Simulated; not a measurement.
A relaxation of the atoms of CoPt (P1, 2 atoms in the cell) with the program.

Method: PBE (plane waves, PAW).

The change in words: atoms moved at random; relax: default → atoms; relax.f_tol: default → 0.005 eV/Å. Reference geometry:
```xyz
2
Lattice="2.6712 0.0000 0.0000 0.0000 2.6712 0.0000 0.0000 0.0000 3.7159" Properties=species:S:1:pos:R:3 pbc="T T T"
Co     0.0000     0.0000     0.0000
Pt     1.3356     1.3356     1.8580
```
Moments meant for the start (each program seeds them in its own way; μB, in the order of the atoms Co Pt): 3.0 1.0.

Reference input (self-consistent single point, DFT, PBE, plane waves, default PAW files): basis.ecutwfc = 420 eV; kpoints.mp_grid.grid = 8 8 6; hamiltonian.xc = pbe; hamiltonian.pseudopotentials = {kind: paw}, with the files named one by one; magnetization.spin_polarized = true; scf.occupations.method = methfessel_paxton; scf.occupations.width = 0.1 eV. This run's input differs from it in these lines:

Input:
```diff
@@ -6,4 +6,4 @@
   atoms:
-    - { symbol: Co, position_ang: [0.000000, 0.000000, 0.000000], spin: 3.0 }
-    - { symbol: Pt, position_ang: [1.335582, 1.335582, 1.857954], spin: 1.0 }
+    - { symbol: Co, position_ang: [0.021377, -0.009138, 0.003816], spin: 3.0 }
+    - { symbol: Pt, position_ang: [1.314205, 1.344721, 1.854137], spin: 1.0 }
 basis:
@@ -26,2 +26,4 @@
     width: 0.1
+relax:
+  f_tol: 0.005
 output:
```

Log, with long lists cut:

```
   [... SCF lines of the steps left out ...]
relax step   1: F+E_penalty+E_count = -17649.33855762 eV  Δ(F+E_penalty+E_count) = +0.000e0 eV  max|allowed force component| = 1.759e-1 eV/Å  Δτ_max = 0.0000 Å  (15 SCF iters, dr2 threshold 6.25e-7 eV, accepted)
relax step   2: F+E_penalty+E_count = -17649.34227842 eV  Δ(F+E_penalty+E_count) = -3.721e-3 eV  max|allowed force component| = 7.813e-2 eV/Å  Δτ_max = 0.0129 Å  (5 SCF iters, dr2 threshold 1.93e-6 eV, accepted)
relax step   3: F+E_penalty+E_count = -17649.34321220 eV  Δ(F+E_penalty+E_count) = -9.338e-4 eV  max|allowed force component| = 1.081e-3 eV/Å  Δτ_max = 0.0105 Å  (6 SCF iters, dr2 threshold 3.82e-7 eV, accepted)
relax step   4: F+E_penalty+E_count = -17649.34321225 eV  Δ(F+E_penalty+E_count) = -4.783e-8 eV  max|allowed force component| = 1.159e-3 eV/Å  Δτ_max = 0.0000 Å  (4 SCF iters, accepted)
the relaxation's final electronic state is not compared with the one that a single-point calculation of its input finds at the relaxed geometry …
Stability not checked (fill_not_monotonic)
Magnetization: 2.3434 μB (18.6717 up, 16.3283 down)
Absolute magnetization: 2.5070 μB (∫|ρ↑−ρ↓|, with the PAW one-centre terms)
Spin contamination: 0.0439 ħ² per cell (⟨S²⟩ above its minimum at these occupations)
Per-site moments (μB) at R_I (Å): [(1.9605466757881693, 1.092787455267548), (0.4572160195153143, 1.092787455267548)]
   [... lines left out ...]
Free energy (F): -17649.343212 eV
Fermi energy:    21.013861 eV
   [... lines left out ...]
--- Relaxed structure (4 steps of the walk, 4 accepted, 0 SCFs on fresh bases) ---
  F+E_penalty+E_count = -17649.34321225 eV   max|allowed force component| = 1.159e-3 eV/Å
  atoms:
    - { symbol: Co, position: [5.5049780598019126e-5, -2.438245412069006e-5, -9.215094693954888e-6] }
    - { symbol: Pt, position: [0.4999447630351585, 0.5000245696383642, 0.5000090805380433] }
```

The run converged. 

Summary of the result:
Free energy E − TS (on the zero of these files): -17649.3432 eV
Fermi level (on the code's own zero): 21.01 eV
Pressure: 4.91 GPa
Largest force (vector length): 0.001 eV/Å
Size of the cell's spin moment: 2.34 μB
Relaxation steps: 4

The starting cell comes from a database of computed structures (which also holds hypothetical and non-ambient phases and stackings), without a prior relaxation at this level. Its lattice was rescaled by a random factor within 2.5 % of one. For this run, on top of that: atoms moved at random. The magnetic order is the one reached from the typed start; others were not searched systematically. The program's pressure includes its estimate of the finite-basis (Pulay) stress.

Cost on one core of a shared machine: roughly 90 s.
